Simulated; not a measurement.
Base system: Fe4N (space group Pm-3m, No. 221; a = 3.786 Å; ferromagnetic; a cell from a computed database, its experimental status unchecked).

(Cell as relaxed with PBE.)

Levels (PAW): PBE (420 eV, without spin-orbit coupling); PBEsol (420 eV, scalar-relativistic without spin-orbit coupling).

Each level relaxes its own structure.

| quantity | PBE | PBEsol |
|---|---|---|
| volume per atom | 10.85 Å³ | ? |
| lattice parameter a | 3.786 Å | ? |
| band gap | zero | ? |
| magnetic state | ferromagnetic | ? |
| largest site moment | 2.99 μB | ? |

Task: Given the PBE results, estimate those of PBEsol.

Result: 
- volume per atom, PBEsol: 10.04 Å³
- lattice parameter a, PBEsol: 3.690 Å
- band gap, PBEsol: zero
- magnetic state, PBEsol: ferromagnetic
- largest site moment, PBEsol: 2.97 μB

PBE's volume per atom lies 0.81 Å³ above PBEsol's (8.0 %); PBE's lattice parameter a lies 0.096 Å above PBEsol's (2.6 %); both are ferromagnetic metals, but not with the same moments: the total is 9.86 μB per cell with PBE and 7.71 μB with PBEsol, and the face-centre Fe atoms carry 2.14 and 1.49 μB, while the corner Fe atom hardly changes. The volume difference thus goes with a change of magnetic state, not only of functional. Whether PBEsol also has a high-moment solution at larger volume, and which would be lower, was not tested. Neither level is exact; PBEsol is the comparison here, not a measurement.

The magnetic state is the one reached from the starting moments; the real material's order can differ, and small cells can't hold many antiferromagnetic ones. Stability against distortions was not tested.
